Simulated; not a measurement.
Sc: element substitutions

The parent structure is Sc in the fcc (Cu type) structure (space group Fm-3m, No. 225; a = 4.5528 Å).

Each row replaces one element on all its sites; cell and atoms are relaxed.

The values are results of an electronic-structure code, PBEsol, PAW, cutoff 420 eV, without spin-orbit coupling, not measurements.

Candidates:
(a) Sc → Y
(b) Sc → K
(c) Sc → Al

Before the change:

Lattice parameter a: 4.553 Å

Question: Order them by lattice parameter a, lowest first.

Answer: (c) Sc → Al (4.014 Å), (a) Sc → Y (4.977 Å), (b) Sc → K (6.578 Å)

Whether these cells are dynamically stable was not tested. For K in this form, whether it has been made was not checked. All final runs are without spin polarisation. This is not the structure that Y has at room temperature and ambient pressure. This is not the structure that Sc has at room temperature and ambient pressure. This is not the structure that K has at room temperature and ambient pressure.
